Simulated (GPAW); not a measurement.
## A self-consistent single point of PtSe2 (P-3m1, 3 atoms in the cell) with GPAW

Level of theory: PBE, GPAW PAW datasets PBE (gpaw-data 1.0.1) (plane waves; GPAW).

The input file:

```python
from ase import Atoms
from ase.dft.kpoints import monkhorst_pack
from ase.units import GPa
from gpaw import GPAW, PW

atoms = Atoms(['Pt', 'Se', 'Se'],
              cell=[[3.642220, 0.000000, 0.000000],
                    [-1.821110, 3.154255, 0.000000],
                    [0.000000, 0.000000, 5.702505]],
              positions=[[0.000000, 0.000000, 0.000000],
                         [1.821112, 1.051417, 4.417217],
                         [-0.000002, 2.102838, 1.285288]],
              pbc=True)

calc = GPAW(mode=PW(550),
            xc='PBE',
            kpts=monkhorst_pack((7, 7, 4)) + [0.5 / 7, 0.5 / 7, 0],
            occupations={'name': 'methfessel-paxton', 'width': 0.01, 'order': 0},
            nbands=-4,
            convergence={'density': 1e-05, 'energy': 1e-05, 'bands': -2},
            symmetry={'symmorphic': False, 'tolerance': 0.0005},
            maxiter=150)

atoms.calc = calc

energy = atoms.get_potential_energy()
print('Energy (eV):', round(energy, 6))
forces = atoms.get_forces()
print('Forces (eV/Ang):')
print(forces.round(5))
stress = atoms.get_stress()
print('Stress (GPa, Voigt):', (stress / GPa).round(4))
```

Log, with long lists cut:

```
Input parameters:
  convergence: {bands: -2,
                density: 1e-05,
                energy: 1e-05}
  kpts: [[-0.35714286 -0.35714286 -0.375     ],
         [-0.35714286 -0.35714286 -0.125     ],
         [-0.35714286 -0.35714286  0.125     ],
         ...,
         [ 0.5         0.5        -0.125     ],
         [ 0.5         0.5         0.125     ],
         [ 0.5         0.5         0.375     ]]
  maxiter: 150
  mode: {ecut: 550.0,
         name: pw}
  nbands: -4
  occupations: {name: methfessel-paxton,
                order: 0,
                width: 0.01}
  symmetry: {symmorphic: False,
             tolerance: 0.0005}
  xc: PBE

species:
  Pt:
    name: Platinum
    Z: 78.0
    valence: 16
    core: 62
    charge: 0.0
    file: Pt.PBE.gz

    # Using partial waves for Pt as LCAO basis

  Se:
    name: Selenium
    Z: 34.0
    valence: 6
    core: 28
    charge: 0.0
    file: Se.PBE.gz

    # Using partial waves for Se as LCAO basis

Reference energy: -632582.427029  # eV

Spin-paired calculation

Convergence criteria:
 Maximum [total energy] change in last 3 cyles: 1e-05 eV / valence electron
 Maximum integral of absolute [dens]ity change: 1e-05 electrons / valence electron
 Maximum integral of absolute [eigenst]ate change: 4e-08 eV^2 / valence electron
 Maximum number of scf [iter]ations: 150

Symmetries present (total): 12
Symmetries with fractional translations: 0

  ( 1  1  0) + (   0)  ( 1  1  0) + (   0)  ( 1  0  0) + (   0)
  ( 0 -1  0) + (   0)  (-1  0  0) + (   0)  ( 0  1  0) + (   0)
  ( 0  0  1) + (   0)  ( 0  0 -1) + (   0)  ( 0  0  1) + (   0)

  ( 1  0  0) + (   0)  ( 0  1  0) + (   0)  ( 0  1  0) + (   0)
  (-1 -1  0) + (   0)  ( 1  0  0) + (   0)  (-1 -1  0) + (   0)
  ( 0  0 -1) + (   0)  ( 0  0 -1) + (   0)  ( 0  0  1) + (   0)

  ( 0 -1  0) + (   0)  ( 0 -1  0) + (   0)  (-1  0  0) + (   0)
  ( 1  1  0) + (   0)  (-1  0  0) + (   0)  ( 1  1  0) + (   0)
  ( 0  0 -1) + (   0)  ( 0  0  1) + (   0)  ( 0  0  1) + (   0)

  (-1  0  0) + (   0)  (-1 -1  0) + (   0)  (-1 -1  0) + (   0)
  ( 0 -1  0) + (   0)  ( 1  0  0) + (   0)  ( 0  1  0) + (   0)
  ( 0  0 -1) + (   0)  ( 0  0  1) + (   0)  ( 0  0 -1) + (   0)
Note: your k-points are not as symmetric as your crystal!
196 k-points: 7 x 7 x 4 Monkhorst-Pack grid + [1/14,1/14,0.000000]
56 k-points in the irreducible part of the Brillouin zone
       k-points in crystal coordinates                weights
   0:     0.07142857   -0.07142857   -0.37500000          2/196
   1:     0.07142857   -0.07142857   -0.12500000          2/196
   2:     0.07142857   -0.07142857    0.12500000          2/196
   [... 7 lines left out ...]
          ...
  55:     0.50000000    0.50000000    0.37500000          2/196

Wave functions: Plane wave expansion
  Cutoff energy: 550.000 eV
  Number of coefficients (min, max): 1888, 1932
  Pulay-stress correction: 0.000000 eV/Ang^3 (de/decut=0.000000)

Occupation numbers: Methfessel-Paxton:
  width: 0.0100  # eV
  order: 0

Eigensolver

Densities:
  Coarse grid: 20*20*32 grid
  Fine grid: 40*40*64 grid
  Total Charge: 0.000000

Density mixing:
  Method: separate
  Backend: pulay
  Linear mixing parameter: 0.05
  old densities: 5
  Damping of long wavelength oscillations: 50

Hamiltonian:
  XC and Coulomb potentials evaluated on a 40*40*64 grid
  External potential:
    NoExternalPotential

XC parameters: PBE with 2 nearest neighbor stencil

Number of atoms: 3
Number of atomic orbitals: 20
Number of bands in calculation: 18
Number of valence electrons: 28
Bands to converge: 16

Density initialized from atomic densities
  18 bands from LCAO basis set

Atomic positions and initial magnetic moments

Positions:
   0 Pt     0.000000    0.000000    0.000000    ( 0.0000,  0.0000,  0.0000)
   1 Se     1.821112    1.051417    4.417217    ( 0.0000,  0.0000,  0.0000)
   2 Se    -0.000002    2.102838    1.285288    ( 0.0000,  0.0000,  0.0000)

Unit cell:
           periodic     x           y           z      points  spacing
  1. axis:    yes    3.642220    0.000000    0.000000    20     0.1577
  2. axis:    yes   -1.821110    3.154255    0.000000    20     0.1577
  3. axis:    yes    0.000000    0.000000    5.702505    32     0.1782

  Lengths:   3.642220   3.642220   5.702505
  Angles:   90.000000  90.000000 120.000000

Effective grid spacing dv^(1/3) = 0.1723

     iter     time        total  log10-change:
                         energy   eigst   dens
iter:   1 --:--:--   -15.310243   +0.38
iter:   2 --:--:--   -15.044170   -0.93  -1.31
iter:   3 --:--:--   -14.530867   -1.26  -1.33
iter:   4 --:--:--   -14.480385   -2.34  -1.44
iter:   5 --:--:--   -14.441449   -1.91  -1.52
iter:   6 --:--:--   -14.447452   -2.39  -1.95
iter:   7 --:--:--   -14.412685   -2.62  -2.05
iter:   8 --:--:--   -14.406991   -3.32  -2.40
iter:   9 --:--:--   -14.404732   -3.46  -2.70
iter:  10 --:--:--   -14.405318   -3.52  -2.79
iter:  11 --:--:--   -14.404776   -4.29  -2.78
iter:  12 --:--:--   -14.404753   -5.39  -3.48
iter:  13 --:--:--   -14.404752c  -6.37  -3.52
iter:  14 --:--:--   -14.404755c  -6.41  -3.52
iter:  15 --:--:--   -14.404750c  -6.33  -3.50
iter:  16 --:--:--   -14.404722c  -5.19  -3.51
iter:  17 --:--:--   -14.404741c  -5.46  -3.49
iter:  18 --:--:--   -14.404760c  -5.96  -3.52
iter:  19 --:--:--   -14.404759c  -6.34  -3.52
iter:  20 --:--:--   -14.404776c  -6.47  -3.61
iter:  21 --:--:--   -14.404749c  -6.19  -3.59
iter:  22 --:--:--   -14.404729c  -5.52  -3.64
iter:  23 --:--:--   -14.404726c  -6.67  -3.69
iter:  24 --:--:--   -14.404722c  -6.87  -3.76
iter:  25 --:--:--   -14.404724c  -7.62c -3.99
iter:  26 --:--:--   -14.404724c  -7.30  -4.10
iter:  27 --:--:--   -14.404725c  -6.37  -4.11
iter:  28 --:--:--   -14.404726c  -6.89  -4.14
iter:  29 --:--:--   -14.404725c  -7.92c -4.17
iter:  30 --:--:--   -14.404725c  -6.87  -4.19
iter:  31 --:--:--   -14.404724c  -8.00c -4.27
iter:  32 --:--:--   -14.404724c  -8.00c -4.34
iter:  33 --:--:--   -14.404724c  -7.31  -4.34
iter:  34 --:--:--   -14.404724c  -8.22c -4.84
iter:  35 --:--:--   -14.404724c  -8.84c -4.90
iter:  36 --:--:--   -14.404724c  -8.57c -4.98
iter:  37 --:--:--   -14.404724c  -8.68c -5.14c

Converged after 37 iterations.

Dipole moment: (-0.000000, -0.000000, -0.000000) |e|*Ang

Energy contributions relative to reference atoms: (reference = -632582.427029)

Kinetic:        +18.630395
Potential:      -18.654553
External:        +0.000000
XC:             -13.854996
Entropy (-ST):   -0.000000
Local:           -0.525570
SIC:             +0.000000
--------------------------
Free energy:    -14.404724
Extrapolated:   -14.404724

Showing only first 2 kpts
 Kpt  Band  Eigenvalues  Occupancy
  0    12      6.32996    2.00000
  0    13      6.62053    2.00000
  0    14      9.18115    0.00000
  0    15      9.66838    0.00000

  1    12      6.40083    2.00000
  1    13      6.91511    2.00000
  1    14      9.03143    0.00000
  1    15      9.50652    0.00000

Fermi level: 7.55681

Gap: 0.652 eV
Transition (v -> c):
  (s=0, k=11, n=13, [0.21, -0.07, -0.12]) -> (s=0, k=14, n=14, [0.21, 0.07, -0.38])
Direct/indirect transitions are different
Direct gap: 1.096 eV
Transition at: (s=0, k=8, n=13, [0.21, -0.21, 0.12])
Energy (eV): -14.404724

Forces in eV/Ang:
  0 Pt   -0.00000    0.00000    0.00000
  1 Se    0.00000    0.00000   -1.02822
  2 Se    0.00000   -0.00000    1.02822

Stress tensor:
    -0.072859    -0.000000     0.000000
    -0.000000    -0.072859     0.000000
     0.000000     0.000000    -0.047043
Stress (GPa, Voigt): [-11.6733 -11.6733  -7.5371   0.       0.      -0.    ]
```

The run converged in 37 iterations. GPAW prints stress with tension positive.

The starting cell comes from a database of computed structures (which also holds hypothetical and non-ambient phases and stackings), without a prior relaxation at this level. Its lattice was rescaled by a random factor within 2.5 % of one. Spin-orbit coupling is off. The gaps in the log are read only from the k-points of this coarse, shifted mesh, which leaves out Γ and is less symmetric than the crystal. The true gap of this cell can be smaller or closed, and bulk PtSe2 at ambient conditions is known as a semimetal. With a pressure of about 10 GPa the cell is away from its equilibrium volume at this level. Forces in this geometry exceed 1 eV/Å.

Cost on one core of a shared machine: roughly 2 min.
